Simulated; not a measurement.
## A computed series for CsSnBr3: pressure series

Consider CsSnBr3 in the cubic perovskite structure (space group Pm-3m, No. 221).

CsSnBr$_{3}$ has the cubic space group Pm-3m (No. 221), the cubic perovskite structure, Pearson symbol cP5. Lattice parameters: a = b = c = 5.7645 Å, α = β = γ = 90.00°. Cs on 1a sees 12 Br at 4.076 Å (cuboctahedral). Sn on 1b is surrounded by 6 Br at 2.882 Å (octahedral). Br on 3c has 2 Sn at 2.882 Å and 4 Cs at 4.076 Å (octahedral). (Neighbours: up to the widest gap in distance over summed covalent radii, below 1.35, at either atom; cation-cation and far metal-metal contacts left out.)

Cell and atoms are relaxed at each pressure.

Calculations: PBEsol, no SOC.

Computed cases, in order: pressure −2 GPa; pressure −1 GPa; 0 GPa (base); pressure 3 GPa; pressure 7 GPa; pressure 15 GPa; pressure 30 GPa; pressure 50 GPa; pressure 100 GPa.

Question: Between which two neighbouring cases does the band gap open or close?

Answer: Between 0 GPa (base) (0.22 eV) and pressure 3 GPa (zero). The whole series: pressure −2 GPa: 0.80 eV; pressure −1 GPa: 0.49 eV; 0 GPa (base): 0.22 eV; pressure 3 GPa: zero; pressure 7 GPa: zero; pressure 15 GPa: zero; pressure 30 GPa: zero; pressure 50 GPa: zero; pressure 100 GPa: zero.

A case with no gap was solved on a k-mesh chosen for an insulator, which is coarse for it. Load acts through the strain it causes; cell and atoms are relaxed under it. No phonon test of stability was made. Competing high-pressure phases were not computed. All final runs are without spin polarisation. Many cubic perovskites are stable only at high temperature; tilts and polar distortions were not tested. A zero or small gap of CsSnBr3 can be the functional's error rather than a property of the material.
